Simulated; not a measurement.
Cell and atoms of amorphous alumina (Al₃₂O₄₈):

```xyz
80
Lattice="9.7167 0.0000 0.0000 0.0000 9.7167 0.0000 0.0000 0.0000 9.7167" Properties=species:S:1:pos:R:3 pbc="T T T"
Al     4.6252     4.4416     7.3393
Al     9.5451     5.4545     4.6256
Al     8.9513     2.2703     9.5833
Al     0.0630     2.8482     2.9860
Al     2.4396     6.3256     9.1301
Al     9.1343     8.8002     5.7088
Al     1.5623     3.7571     0.4198
Al     7.0597     6.8606     4.4118
Al     2.2036     8.6710     7.0505
Al     1.1341     1.4333     5.6801
Al     3.8346     6.4766     4.8299
Al     5.5764     6.1476     9.0861
Al     5.2774     6.7030     2.2225
Al     2.6491     3.6535     4.7577
Al     5.7707     2.4206     9.5555
Al     0.7998     4.0685     7.3075
Al     9.1521     8.5251     8.5751
Al     4.2545     4.1658     2.1633
Al     0.1196     0.1338     1.5848
Al     7.2876     1.1455     5.7193
Al     3.1698     1.5256     8.4821
Al     1.8902     6.0297     2.6660
Al     8.6430     7.0415     1.7550
Al     2.3614     9.1252     3.6570
Al     7.1588     3.6210     4.6951
Al     5.3788     9.3466     0.6569
Al     6.3322     9.2192     7.9286
Al     5.0201     1.6488     3.1048
Al     4.7237     9.0367     5.3081
Al     2.8543     8.5693     0.7266
Al     7.8061     3.9394     7.5891
Al     7.6103     0.2390     3.0364
O      2.4590     0.7089     7.0392
O      1.9496     2.3025     9.3679
O      3.5133     7.9439     6.1008
O      8.7205     8.7204     2.2820
O      0.4972     8.2599     7.1368
O      3.8276     4.8784     5.8117
O      2.2033     6.8713     1.0779
O      0.0551     3.2510     1.2018
O      6.0642     0.3457     2.1787
O      9.3505     3.0345     8.0714
O      8.7610     3.8852     3.9606
O      5.6979     0.2752     6.4476
O      4.4399     8.1124     1.5512
O      6.6350     5.2257     4.8190
O      1.4098     4.9542     8.7565
O      7.0772     2.8698     6.3455
O      1.4157     2.3226     4.0281
O      6.3198     5.0587     7.8418
O      6.5965     1.9700     4.0792
O      1.1731     9.4308     4.9220
O      4.5274     2.8130     8.2402
O      0.0658     6.0629     2.6811
O      8.7549     7.0981     4.9656
O      1.8761     3.0790     6.3291
O      7.0149     6.8646     2.5716
O      9.3640     0.4474     9.6000
O      1.8070     9.4751     1.9489
O      7.5724     9.3296     4.6857
O      5.0527     2.6771     1.4675
O      3.9578     5.7264     8.4316
O      5.8168     7.9258     9.0447
O      6.2853     0.7158     9.2249
O      8.8796     7.2683     0.0275
O      3.7983     0.3057     9.7082
O      3.9534     0.2921     4.0054
O      4.0209     3.0698     3.6834
O      8.9327     1.3610     2.5510
O      2.5892     7.3827     3.7310
O      2.5233     4.4280     1.7112
O      7.3541     3.1131     9.3375
O      9.1067     1.0529     6.0039
O      2.4540     8.0523     8.7153
O      5.3466     5.4207     0.9694
O      1.6256     5.0780     4.3214
O      9.2206     4.8960     6.4367
O      4.2643     5.6507     3.2177
O      7.8924     8.8150     7.3512
O      5.4105     7.5517     4.6113
```

These are PBE, scalar-relativistic without spin-orbit coupling (plane waves to 420 eV, PAW) values and carry that method's errors.

The cell was made by melting and quenching with the CHGNet potential and then relaxed with DFT. O atoms were pushed apart under 1.9 Å during the dynamics, to hinder bonds among them. It is the lowest in DFT energy of 2 quenches. It is a model cell: composition and starting density were chosen by hand, and all elements were melted together. No dispersion term was used. Its density started from a set value of 3.04 and ended at 2.95 g/cm³. The simulated quench (nominally 280 K/ps over its main leg) is rapid and tends to freeze in more defects than a deposited or slowly cooled glass has. Values belong to this one cell and scatter from quench to quench. The volume was free in the relaxation, at fixed shape. Stress components on the final sampling reach 1.0 GPa.

Neighbours within Al-Al 2.66 Å, Al-O 2.22 Å, O-O 1.58 Å count as bonded. Two cations that share two anions don't count as bonded, nor two that share one unless they lie closer than Al-Al 2.59 Å.

### Question
Give the coordination numbers, mean bond lengths and angles.

### Answer

- Mean coordination of Al by anions = 4.41 (20 with 4, 11 with 5, 1 with 6)
- Mean coordination of O = 2.94 (3 with 2, 45 with 3)
- Mean Al-O bond = 1.836 Å (spread 0.079 Å, 141 counted)
- Bond angle at Al = mean 107.5°, spread 20.7°
- Bond angle at O = mean 118.1°, spread 17.3°

### Question
List the pairs of like atoms that count as bonded by the rules above.

### Answer
There are none by these rules.
